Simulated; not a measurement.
Band offsets of CdSe less MgSe at a (001) junction, both in the zinc blende type (MgSe and CdSe held in this type, which need not be the stable form) on the lattice of InP, plain interfaces, from a 6/6 superlattice relaxed at PBE. Every level ran on that geometry; hybrids on coarser meshes.

Values marked by level come from PBE (plane waves to 420 eV, PAW); r2SCAN (plane waves to 500 eV, PAW); HSE06 (plane waves to 420 eV, PAW). Geometries and values that name no level are of the first. No spin–orbit coupling; PBE gaps are too small against experiment. Its k-point mesh 6×6×1, Fermi–Dirac width 0.01 eV. HSE06 ran on meshes of its own (5×5×4, 5×5×3, 4×4×1); its edges and gaps are taken over the mesh and over extra points off it, mostly where PBE has its edges.

```json
[
 {"level": "PBE", "valence offset (eV)": "+0.79", "conduction offset (eV)": "–", "alignment": "–"},
 {"level": "r2SCAN", "valence offset (eV)": "+0.82", "conduction offset (eV)": "-1.50", "alignment": "type I"},
 {"level": "HSE06", "valence offset (eV)": "___", "conduction offset (eV)": "___", "alignment": "–"}
]
```

Problem. What belongs in the gaps?

Solution. 
- HSE06, valence offset (eV): +0.85
- HSE06, conduction offset (eV): -1.32

Against the last row, PBE's valence offset differs by -0.06 eV (PBE less that row).
